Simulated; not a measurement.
## Response to strain in BAs

Start from BAs in the zinc blende structure (space group F-43m, No. 216).

```
BAs
1.0
    0.00000     2.40463     2.40463
    2.40463     0.00000     2.40463
    2.40463     2.40463     0.00000
B As
1 1
Direct
  0.00000   0.00000   0.00000
  0.25000   0.25000   0.25000
```

Cartesian axes are those of the cell as printed.

Strains are applied to the cell and any free atomic positions relax.

Computed with Kohn–Sham DFT with the PBE functional, run with PAW and 420 eV plane waves, scalar-relativistic without spin-orbit coupling.

Candidates:
(a) tensor shear ε_xy = +0.57 %
(b) tensor shear ε_xy = +2.00 %
(c) tensor shear ε_xy = +1.43 %

Notes on the quantities. energy relative to the base: free energy F.

Q: Order them by energy relative to the base, lowest first.

A: (a) tensor shear ε_xy = +0.57 % (+0.8 meV/atom), (c) tensor shear ε_xy = +1.43 % (+5.2 meV/atom), (b) tensor shear ε_xy = +2.00 % (+10 meV/atom)

Stability against distortions was not tested.
